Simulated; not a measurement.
## K: energy against volume

K (bcc, Im-3m, 73.938 Å³/atom at rest, cube axes along x, y and z) under an equal strain ε along all three axes. PBE in a plane-wave DFT program (PAW, default set), 420 eV, 18×18×18 Γ-centred mesh, Fermi-Dirac smearing 0.10 eV; ions are relaxed within the symmetry of each cell.

Here V stands for volume and E for E less E0.

| volume (Å³/atom) | E less E0 (meV/atom) | pressure (GPa) |
|---|---|---|
| 69.589 | 2.78 | 0.24 |
| 70.660 | 1.48 | 0.18 |
| 71.742 | 0.59 | 0.11 |
| 72.834 | 0.10 | 0.05 |
| 73.938 | 0.00 | 0.00 |
| 75.052 | 0.27 | -0.05 |
| 76.178 | 0.89 | -0.10 |
| 77.315 | 1.85 | -0.15 |
| 78.463 | 3.14 | -0.19 |
| 80.794 | ? | ? |

**Question.** Using the third-order Birch-Murnaghan form, a cubic in V^(-2/3), estimate the missing E at V = 80.794 from the other rows, showing the fit.

**Answer.** With u = V^(-2/3) - 0.0568, the rows have u = 0.0023071, 0.0017083, 0.0011185, 0.0005382, -0.0000340, -0.0005971, -0.0011523, -0.0016993, -0.0022380. Least squares gives E = -0.004 - 110.5·u + 574719·u² - 1564478·u³. Residuals (row less fit): -0.001, 0.003, 0.001, -0.003, 0.000, 0.003, 0.001, -0.001, 0.001; standard error 0.002 (degrees of freedom: 5). Its minimum lies at u = 0.0000962, so V0 = (0.0568962)^(-3/2) = 73.68. There d²E/du² = 1149000 and d³E/du³ = -9387000, so B0 = (4/9) × 73.68^(-7/3) × 1149000 × 0.160218 = 3.59 GPa (the last factor turns the table's units into GPa). At the withheld row, u = -0.0032926, so E = -0.004 - 110.5 × (-0.0032926) + 574719 × (-0.0032926)² - 1564478 × (-0.0032926)³ = 6.646 meV/atom. The calculation gives 6.64 meV/atom, 0.006 meV/atom below the prediction (0.1 % of the range of E in the table). The row lies outside the fitted rows, so this is an extrapolation. The fitted rows scatter only by rounding.

In a metal these values are sensitive to mesh and smearing; energies are taken to zero smearing, stresses follow the free energy. Other structures, which can take over under pressure, weren't tried. Rows are the converged runs of the series near zero and its far end; series whose fitted rows scatter by over a few per cent of the range, as at a crossing or softening among them, aren't shown in this form.
